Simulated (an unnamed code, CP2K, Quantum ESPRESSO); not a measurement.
## BeO (P6_3mc, 8 atoms in the cell) computed with different codes at matched settings

Relaxation of cell and atoms.

```
CELL_PARAMETERS angstrom
      2.74366     0.00000     0.00000
     -1.37183     2.37608     0.00000
      0.00000     0.00000     8.98205
ATOMIC_POSITIONS crystal
  Be 0.00000 0.00000 0.00000
  Be 0.00000 0.00000 0.50000
  Be 0.66667 0.33333 0.75018
  Be 0.33333 0.66667 0.25018
  O  0.00000 0.00000 0.81216
  O  0.00000 0.00000 0.31216
  O  0.66667 0.33333 0.56329
  O  0.33333 0.66667 0.06329
```

Shared settings, as the unnamed code writes them: kpoints.mp_grid.grid = 7 7 2; scf.occupations.method = gaussian; scf.occupations.width = 0.02 Ry. Potentials and cutoffs stand in the table.

```tsv
code	model	final volume (Å³/atom)	gap on the mesh (eV)	cutoff
unnamed code	PBE, PAW files	7.01	7.424	default
Quantum ESPRESSO	PBE, PseudoDojo standard norm-conserving (PBE) pseudopotentials	7.00	7.498	90 Ry
CP2K	PBE, GPW, DZVP-MOLOPT-PBE-GTH basis, GTH-PBE potentials (POTENTIAL_UZH)	7.15	7.120	grid 650 Ry
```

Gaps are read on the mesh.

The spread over the programs that give each value: final volume within 0.15 Å³/atom; gap on the mesh within 0.378 eV.

CP2K uses small atom-centred bases, whose incompleteness enters pressures, forces and empty levels differently from a plane-wave cutoff. The programs treat the finite-basis stress differently while the cell relaxes: the unnamed code adds an estimate of it.

The starting cell was generated: these elements placed on a structure prototype, without a prior relaxation; it need not be a known phase or ordering of this composition. Its lattice was rescaled by a random factor within 2.5 % of one.

Left out of this page: GPAW (not drawn, or without a comparable value); SIESTA (failed or unconverged).

Keys are those of the unnamed code.
